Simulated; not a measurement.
Start from ZnS in the zinc blende structure (space group F-43m, No. 216; a = 5.3566 Å). Axes: x, y, z lie along the cube axes.

Structures relaxed with PBEsol (plane waves to 420 eV, PAW, no SOC).

Base:

Simulated powder pattern, Cu Kα1, λ = 1.54056 Å (kinematic, ideal powder, no thermal factors, no anomalous dispersion; the 8 strongest lines at most, above 2 %, up to 2θ = 90°):

| 2θ (°) | I/Imax (%) | hkl |
|---|---|---|
| 28.84 | 100 | (111) |
| 33.43 | 12 | (200) |
| 48.00 | 60 | (220) |
| 56.97 | 41 | (311) |
| 70.23 | 9.0 | (400) |
| 77.63 | 15 | (331) |
| 80.05 | 3.5 | (420) |
| 89.57 | 19 | (422) |

After one change:

Simulated powder pattern, Cu Kα1, λ = 1.54056 Å (kinematic, ideal powder, no thermal factors, no anomalous dispersion; the 8 strongest lines at most, above 2 %, up to 2θ = 90°):

```json
[
 {"2θ (°)": "28.62", "I/Imax (%)": "100"},
 {"2θ (°)": "29.07", "I/Imax (%)": "100"},
 {"2θ (°)": "33.43", "I/Imax (%)": "24"},
 {"2θ (°)": "47.42", "I/Imax (%)": "21"},
 {"2θ (°)": "48.00", "I/Imax (%)": "81"},
 {"2θ (°)": "48.59", "I/Imax (%)": "19"},
 {"2θ (°)": "56.59", "I/Imax (%)": "28"},
 {"2θ (°)": "57.37", "I/Imax (%)": "26"}
]
```

**Question.** Which change produced these results?
(A) tensor shear ε_xy = +1.14 %
(B) tensor shear ε_xy = +1.43 %
(C) tensor shear ε_xy = +1.71 %
(D) tensor shear ε_xy = +0.86 %

**Answer.** A, tensor shear ε_xy = +1.14 %. Its volume per atom is 19.21 Å³ against 19.21 Å³, and its space group is Imm2 (No. 44).

The cells carry an imposed strain or load. No phonon test of stability was made.

The program is a first-principles code.
